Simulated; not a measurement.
Unnamed-code run on MnCo (Pm-3m, 2 atoms in the cell): self-consistent single point.

Computed with LDA (PW92), default PAW files made with PBE (plane waves; the unnamed code).

```yaml
crystal:
  lattice:
    - [2.85360, 0.00000, 0.00000]
    - [0.00000, 2.85360, 0.00000]
    - [0.00000, 0.00000, 2.85360]
  atoms:
    - { symbol: Mn, position: [0.00000, 0.00000, 0.00000], spin: 4.0 }
    - { symbol: Co, position: [0.50000, 0.50000, 0.50000], spin: 3.0 }
```
(The spins are starting values, not results.)

Reference input (self-consistent single point, DFT, PBEsol, plane waves, default PAW files made with PBE): kpoints.mp_grid.grid = 12 12 12; hamiltonian.xc = pbesol; hamiltonian.pseudopotentials = {kind: paw} (the program's default PAW files); magnetization.spin_polarized = true; scf.occupations.method = gaussian; scf.occupations.width = 0.272 eV. This run's input differs from it in these lines:

Unnamed-code input:
```diff
@@ -12,3 +12,3 @@
 hamiltonian:
-  xc: pbesol
+  xc: lda
   pseudopotentials: { kind: paw }
```

Log, with long lists cut:

```
SCF iter   1: F=—  HF=-8904.802910 eV  |F-HF|=—  |Δ(HF+E_count)|=         —  Δρ=2.37e-1 (↑2.37e-1 ↓1.07e-1)  dr2=3.55e0  dr2_m=5.97e0  M=3.750 μB ∫|m|=3.775 μB  β_m=0.30  ethr=3.10e-3  ⟨swp⟩=4.1  Hψ=14259  notcnv=0
Mixer restart at iter 1: flushing history
all-band conjugate gradients solve this SCF's bands
preconditioner: auto → none
   [... lines left out ...]
SCF iter  11: F=—  HF=-8903.751523 eV  |F-HF|=—  |Δ(HF+E_count)|=   1.41e-7  Δρ=8.58e-6 (↑6.95e-6 ↓8.58e-6)  dr2=1.70e-8  dr2_m=5.93e-9  M=3.995 μB ∫|m|=4.068 μB  β_m=0.93  ethr=2.38e-9  ⟨swp⟩=2.1  Hψ=4948  notcnv=0  defer=280
SCF iter  12: F=-8903.751523 eV  HF=-8903.751523 eV  |F-HF|=3.64e-12  |Δ(HF+E_count)|=   1.12e-9  Δρ=3.21e-7 (↑2.72e-7 ↓3.21e-7)  dr2=1.20e-11  dr2_m=1.65e-11  M=3.995 μB ∫|m|=4.068 μB  ethr=5.31e-11  ⟨swp⟩=5.6  Hψ=15018  notcnv=0
SCF 1 converged in 12 iterations: F = -8903.751523 eV  dr2 = 1.20e-11
Magnetization: 3.9950 μB (17.9975 up, 14.0025 down)
Absolute magnetization: 4.0679 μB (∫|ρ↑−ρ↓|, with the PAW one-centre terms)
Spin contamination: 0.0558 ħ² per cell (⟨S²⟩ above its minimum at these occupations)
Per-site moments (μB) at R_I (Å): [(2.6384039521199827, 1.0194071630487007), (1.291223237258738, 1.0194071630487007)]
Free energy (F): -8903.751523 eV
Internal energy: -8903.680303 eV  (E = F + TS)
E sigma→0 (E₀):  -8903.715913 eV
Entropy (-TS):   -0.071219 eV (-35.610 meV/atom)
Fermi energy:    17.601633 eV
--- Forces (eV/Å), atoms counted from 1 ---
  atom   1  Mn    -0.00000000    -0.00000000    -0.00000000
  atom   2  Co     0.00000000     0.00000000    -0.00000000
--- Stress (GPa, compression-positive) ---
      -17.143045       0.000000       0.000000
       -0.000000     -17.143045       0.000000
        0.000000       0.000000     -17.143045
  P = ⅓ Tr σ = -17.1430 GPa (-171.430 kbar)
  The stress holds the Pulay correction. Without it, at fixed plane waves, as pw.x and ABINIT print it: P = -17.3154 GPa
```

The run converged in 12 iterations. Against the reference run the pressure goes from -9.32 to -17.14 GPa and the size of the net moment moves little (2.01 to 2.00 μB/atom).

The starting cell comes from a database of computed structures (which also holds hypothetical and non-ambient phases and stackings), without a prior relaxation at this level. The magnetic order is the one reached from the typed start; others were not searched systematically. With a pressure of about -17 GPa the cell is away from its equilibrium volume at this level. The unnamed code's pressure includes its estimate of the finite-basis (Pulay) stress.
